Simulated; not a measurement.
# A self-consistent single point of Te₂Mo (P2_1/m, 6 atoms in the cell) with the unnamed code

Method: LDA (PW92), PAW files made with PBE (plane waves; the unnamed code).

The input file:

Unnamed-code input:
```yaml
# Te2Mo
crystal:
  lattice:
    - [6.36161000, 0.00000000, 0.00000000]
    - [0.00000000, 3.48040000, 0.00000000]
    - [-0.08574300, 0.00000000, 36.17588800]
  atoms:
    - { symbol: Te, position: [0.07915000, 0.75000000, 0.44347000] }
    - { symbol: Te, position: [0.92085000, 0.25000000, 0.55653000] }
    - { symbol: Te, position: [0.57075000, 0.25000000, 0.45930000] }
    - { symbol: Te, position: [0.42925000, 0.75000000, 0.54070000] }
    - { symbol: Mo, position: [0.81865000, 0.75000000, 0.50253000] }
    - { symbol: Mo, position: [0.18135000, 0.25000000, 0.49747000] }
basis:
  ecutwfc: 420.0
kpoints:
  mp_grid: { grid: [4, 8, 1] }
hamiltonian:
  xc: lda
  pseudopotentials: { paw: { folder: ./paw }, kind: paw }
scf:
  occupations: { method: fermi_dirac, width: 0.1 }
output:
  forces: true
  eigenvalues: true
  stress: true
```

Output (repeated stretches shortened):

```
WARN dft: RAYON_NUM_THREADS=1 ignored (pool sized by the plan → 1); use --threads N
Pseudopotentials: kind: paw
Pseudopotential: Te, paw, valence charge 16
Pseudopotential: Mo, paw, valence charge 14
Crystal: 6 atoms, lattice volume = 800.968 Å³
Basis set: ecut = 420 eV, 15635 PW (Γ)
Bands: 56, of which v1, the nominal top of the filled ones, is band 46 counted from 1 (45 counted from 0)
Symmetry: 4 space group operations
Space group: P21/m (ITA 11), of the structure as read, at distance tolerance 9.3e-5 Å
k-points: 15 of 32
PAW frozen core: Te, regenerated for the run's functional, and the local potential with it
PAW frozen core: Mo, regenerated for the run's functional, and the local potential with it
Initial density: superposition of atomic densities (neutral atoms: chi_scale 0, normalization atom)
Initial wavefunctions: pseudopotential atomic-orbital guess
Eigensolver: davidson
Functional: x = slater, c = lda
SCF iter   1: F=—  HF=-36997.707612 eV  |F-HF|=—  |Δ(HF+E_count)|=         —  Δρ=2.23e-2  dr2=5.03e0  ethr=3.10e-3  ⟨swp⟩=13.8  Hψ=4270  notcnv=0
all-band conjugate gradients solve this SCF's bands
preconditioner: auto → LDOS
SCF iter   2: F=—  HF=-36998.067913 eV  |F-HF|=—  |Δ(HF+E_count)|=   3.60e-1  Δρ=2.68e-2  dr2=9.33e0  ethr=3.10e-3  ⟨swp⟩=4.2  Hψ=2217  notcnv=0  defer=7
SCF iter   3: F=—  HF=-36996.126820 eV  |F-HF|=—  |Δ(HF+E_count)|=    1.94e0  Δρ=3.58e-3  dr2=2.87e-1  ethr=3.10e-3  ⟨swp⟩=3.5  Hψ=2061  notcnv=0  defer=6
SCF iter   4: F=—  HF=-36996.104785 eV  |F-HF|=—  |Δ(HF+E_count)|=   2.20e-2  Δρ=1.44e-3  dr2=7.14e-2  ethr=3.12e-4  ⟨swp⟩=3.2  Hψ=1342  notcnv=0  defer=3
SCF iter   5: F=—  HF=-36996.092283 eV  |F-HF|=—  |Δ(HF+E_count)|=   1.25e-2  Δρ=3.41e-4  dr2=1.60e-3  ethr=7.76e-5  ⟨swp⟩=2.0  Hψ=1146  notcnv=0  defer=3
SCF iter   6: F=—  HF=-36996.091852 eV  |F-HF|=—  |Δ(HF+E_count)|=   4.31e-4  Δρ=9.00e-5  dr2=1.67e-4  ethr=1.74e-6  ⟨swp⟩=3.1  Hψ=1790  notcnv=0  defer=3
SCF iter   7: F=—  HF=-36996.091844 eV  |F-HF|=—  |Δ(HF+E_count)|=   8.08e-6  Δρ=2.57e-5  dr2=5.49e-6  ethr=1.82e-7  ⟨swp⟩=2.0  Hψ=1051  notcnv=0  defer=3
SCF iter   8: F=—  HF=-36996.092047 eV  |F-HF|=—  |Δ(HF+E_count)|=   2.03e-4  Δρ=4.62e-6  dr2=3.11e-7  ethr=5.97e-9  ⟨swp⟩=2.3  Hψ=1611  notcnv=0  defer=3
SCF iter   9: F=-36996.092047 eV  HF=-36996.092047 eV  |F-HF|=1.14e-8  |Δ(HF+E_count)|=   1.91e-7  Δρ=1.56e-6  dr2=3.93e-8  ethr=1.09e-10  ⟨swp⟩=14.7  Hψ=4345  notcnv=0
SCF 1 converged in 9 iterations: F = -36996.092047 eV  dr2 = 3.93e-8
SCF converged after 9 iterations
Free energy (F): -36996.092047 eV
Harris-Foulkes:  -36996.092047 eV  (|F-HF|=1.14e-8)
Internal energy: -36996.042014 eV  (E = F + TS)
E sigma→0 (E₀):  -36996.067030 eV
Entropy (-TS):   -0.050033 eV (-8.339 meV/atom)
Fermi energy:    -1.662721 eV
--- Per-component energies (eV) ---
  E_band       = -2445.329976
  E_kinetic    = 1538.138445
  E_local      = -158674.470964  (includes V_loc(G=0)·N_el)
  E_nonlocal   = 595.476647
  E_hartree    = 78433.143872
  E_xc         = -837.309206
  E_vxc        = -847.597299  (∫ρ·V_xc dr)
  E_paw        = -24277.101019  (= ΣΔE_a)
  E_vpaw       = -1923.184990  (= ΣTr[D̂ρ^β])
  E_aug_tail   = 0.000381  (compensation charges beyond the density's cutoff)
  E_ewald      = 66222.419630
  E_core_change = 3.660200  (= ΣΔE_core)
  E_smearing   = -0.050033  (= −TS)
  E_closure    = -0.000000  (closes the sum)
  Σ components = -36996.092047   (vs F -36996.092047, Δ=0.00e0)
--- Forces (eV/Å), atoms counted from 1 ---
  atom   1  Te    -0.00389995    -0.00000000     0.48027352
  atom   2  Te     0.00389995     0.00000000    -0.48027352
  atom   3  Te    -0.00633459    -0.00000000     0.39689389
  atom   4  Te     0.00633459     0.00000000    -0.39689389
  atom   5  Mo     0.06921658    -0.00000000     0.01984776
  atom   6  Mo    -0.06921658     0.00000000    -0.01984776
  max |Σ_I F_I| component: 0.00e0 eV/Å
--- Stress (GPa, compression-positive) ---
       -0.968804      -0.000000       0.009481
       -0.000000      -1.060899       0.000000
        0.009481       0.000000      -0.626435
  P = ⅓ Tr σ = -0.8854 GPa (-8.854 kbar)
  The stress holds the Pulay correction. Without it, at fixed plane waves, as pw.x and ABINIT print it: P = -0.8935 GPa
--- Band table (eV; the first three rows and the last of 15) ---
  k-point 0: bands = ["-62.5217", "-62.4640", "-38.4186", "-38.4107", "-38.4003", "-38.4000", "-38.3728", "-38.3658", "-38.3547", "-38.3402", "-38.3314", "-38.3287", "-38.2614", "-38.2584", "-38.2465", "-38.2443", "-38.1992", "-38.1885", "-38.1540", [...]
  k-point 1: bands = ["-62.5187", "-62.4654", "-38.4159", "-38.4074", "-38.4016", "-38.4008", "-38.3740", "-38.3674", "-38.3539", "-38.3405", "-38.3316", "-38.3291", "-38.2581", "-38.2553", "-38.2481", "-38.2459", "-38.1999", "-38.1901", "-38.1539", [...]
  k-point 2: bands = ["-62.5105", "-62.4697", "-38.4118", "-38.4062", "-38.3993", "-38.3991", "-38.3768", "-38.3713", "-38.3518", "-38.3415", "-38.3319", "-38.3299", "-38.2522", "-38.2517", "-38.2478", "-38.2471", "-38.2012", "-38.1939", "-38.1535", [...]
  k-point 14: bands = ["-62.4874", "-62.4874", "-38.4130", "-38.4130", "-38.3894", "-38.3894", "-38.3789", "-38.3789", "-38.3462", "-38.3462", "-38.3311", "-38.3311", "-38.2550", "-38.2550", "-38.2373", "-38.2373", "-38.2013", "-38.2013", [...]
```

The run converged in 9 iterations.

The starting cell comes from a database of computed structures (which also holds hypothetical and non-ambient phases and stackings), without a prior relaxation at this level. It holds a single 1T′ layer of MoTe₂ with vacuum along c, so the stress and pressure are averaged over the vacuum too and aren't those of the bulk crystal. Spin-orbit coupling is off. Spin polarisation is off. The unnamed code's pressure includes its estimate of the finite-basis (Pulay) stress.
